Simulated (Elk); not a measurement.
# Short convergence ladders for Tm (P-3m1, 2 atoms in the cell)

```yaml
crystal:
  lattice:
    - [1.76115, -3.05040, 0.00000]
    - [1.76115, 3.05040, 0.00000]
    - [0.00000, 0.00000, 5.52225]
  atoms:
    - { symbol: Tm, position: [0.33333, 0.66667, 0.25905], spin: 2.0 }
    - { symbol: Tm, position: [0.66667, 0.33333, 0.75000], spin: 2.0 }
```
(The spins are starting values, not results.)

Base method: LDA (PW92), all-electron FP-LAPW, Elk's shipped species files, default APW+lo basis run with Elk.

Base settings: spinpol = true; swidth = 0.00367493 Ha; ngridk = 4 4 2; reducebf = 0.5; maxscl = 100; bfcmt = [[0.0, 0.0, -1.0], [0.0, 0.0, -1.0]].

**The density cutoff**

The second cell is the first with its lattice scaled by 0.98.

The mesh stays at the base's, so the ladder's end is converged at best in this setting alone.

Only quantities that move along the ladder and can be compared are tabulated.

```csv
gmaxvr,free energy less the last step's (meV/atom),energy of the compressed cell less the first (meV/atom)
5 1/bohr,-8.61,0.86
5.6 1/bohr,-1.95,1.61
6.1 1/bohr,-2.31,1.53
7.1 1/bohr,-1.61,3.88
7.9 1/bohr,-1.71,3.16
8.7 1/bohr,-1.31,2.75
10 1/bohr,0.00,2.26
```

Coarsest gmaxvr that holds the free energy within 5 meV/atom of the last step, with all finer ones: 5.6 1/bohr; the step before is off by 8.6 meV/atom.

State of the energy of the compressed cell less the first at the end of the ladder: still drifting one way, by 0.90 meV/atom over the last two steps, so the last step is no safe reference.

**The setting lmaxapw**

The mesh stays at the base's, so the ladder's end is converged at best in this setting alone.

Only quantities that move along the ladder and can be compared are tabulated.

```tsv
lmaxapw	free energy less the last step's (meV/atom)
6	-15.55
7	-7.21
9	-0.45
10	1.28
12	-0.04
14	0.00
```

Coarsest lmaxapw that holds the free energy within 2 meV/atom of the last step, with all finer ones: 9; the step before is off by 7.2 meV/atom.

On the base run: the starting cell has typed, rounded lattice constants, without a prior relaxation at this level. Its lattice was rescaled by up to half a per cent. One atom was moved a little off its site on purpose. The magnetic order is the one reached from the typed start; others were not searched systematically. With U or open f shells several self-consistent states can exist. The f electrons are in the valence without U or exact exchange, which can misplace them near the Fermi level. Spin-orbit terms, which matter for f shells, are left out. Values depend on the basis (sphere radii, cutoffs, local orbitals), which need not be converged. Without a gap this mesh is coarse (it stands for a supercell whose shortest vector is 11 Å).

Left out of this page: 2 runs of the series outside the window shown, repeating another row's setting, or not comparable.
